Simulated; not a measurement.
A periodic model of amorphous Pd20Ni20P10:

```
CELL_PARAMETERS angstrom
      9.13100     0.02690    -0.11681
      0.02690     9.26177     0.06110
     -0.11681     0.06110     7.91973
ATOMIC_POSITIONS crystal
  Pd 0.39215 0.31925 0.10657
  Pd 0.81887 0.13421 0.68368
  Pd 0.29048 0.78169 0.68454
  Pd 0.03412 0.76569 0.50465
  Pd 0.05127 0.67191 0.18188
  Pd 0.29797 0.29232 0.42555
  Pd 0.51416 0.06972 0.31985
  Pd 0.31147 0.84832 0.33389
  Pd 0.38258 0.25882 0.76283
  Pd 0.56393 0.68184 0.60056
  Pd 0.12984 0.47484 0.69491
  Pd 0.79025 0.58352 0.36897
  Pd 0.86280 0.40748 0.10009
  Pd 0.79212 0.46253 0.75504
  Pd 0.61272 0.29732 0.52988
  Pd 0.74999 0.89431 0.45199
  Pd 0.51424 0.78279 0.93713
  Pd 0.64372 0.22003 0.95215
  Pd 0.52375 0.00082 0.67007
  Pd 0.80675 0.15590 0.30648
  Ni 0.42558 0.03903 0.00451
  Ni 0.76012 0.86470 0.79630
  Ni 0.20864 0.86686 0.99908
  Ni 0.97913 0.69361 0.84408
  Ni 0.51308 0.50741 0.34015
  Ni 0.34916 0.62180 0.13469
  Ni 0.69779 0.95578 0.09868
  Ni 0.10926 0.18486 0.63966
  Ni 0.93323 0.35584 0.48505
  Ni 0.77301 0.70580 0.06177
  Ni 0.14024 0.43077 0.03254
  Ni 0.40699 0.52595 0.84862
  Ni 0.26287 0.58429 0.42903
  Ni 0.56693 0.75620 0.25451
  Ni 0.07623 0.22242 0.24064
  Ni 0.91068 0.11710 0.00595
  Ni 0.60073 0.52091 0.05630
  Ni 0.04092 0.95542 0.76852
  Ni 0.04333 0.95914 0.24230
  Ni 0.17293 0.16015 0.95960
  P  0.28283 0.02180 0.76989
  P  0.08994 0.44744 0.31959
  P  0.92596 0.88109 0.01087
  P  0.63262 0.32760 0.22148
  P  0.98030 0.02548 0.49375
  P  0.81961 0.69015 0.62925
  P  0.98568 0.30217 0.84986
  P  0.20813 0.63943 0.91420
  P  0.26805 0.07687 0.21266
  P  0.42741 0.46462 0.59051
```

The numbers are results of PBE, scalar-relativistic without spin-orbit coupling (plane waves to 420 eV, PAW), not measurements. Sampling for the bands, forces and pressure at the fixed, relaxed geometry: a 2×2×2 Γ-centred mesh; Fermi-Dirac width 0.1 eV; no spin polarisation.

It comes from a melt-quench run on a machine-learned potential (CHGNet), relaxed afterwards by DFT. The hot cell was widened where its pressure passed 15 GPa and was then brought back towards the set density. It is the lowest in DFT energy of 3 quenches. It is a model cell: composition and starting density were chosen by hand, and all elements were melted together. No dispersion term was used. Cooling ran many orders faster than in experiment, which tends to leave more defects and strain. Values belong to this one cell and scatter from quench to quench. Volume and shape were free in the relaxation.

Problem. Does this cell have a band gap in PBE, or is it a metal?

Solution. 
It is a metal: on the 2×2×2 Γ-centred mesh the highest filled and lowest empty bands, counted by electrons, overlap by about 0.07 eV, so there is no gap. The pressure on that mesh, 0.07 GPa, is only what the relaxation with free volume left over. The largest force and stress component on that mesh (the relaxation ran on one k-point at (1/4, 1/4, 1/4)) is 0.18 eV/Å and 0.3 GPa.

Neighbours within Pd-Pd 3.32 Å, Pd-Ni 3.10 Å, Pd-P 2.84 Å, Ni-Ni 2.94 Å, Ni-P 2.74 Å, P-P 2.57 Å count as bonded.
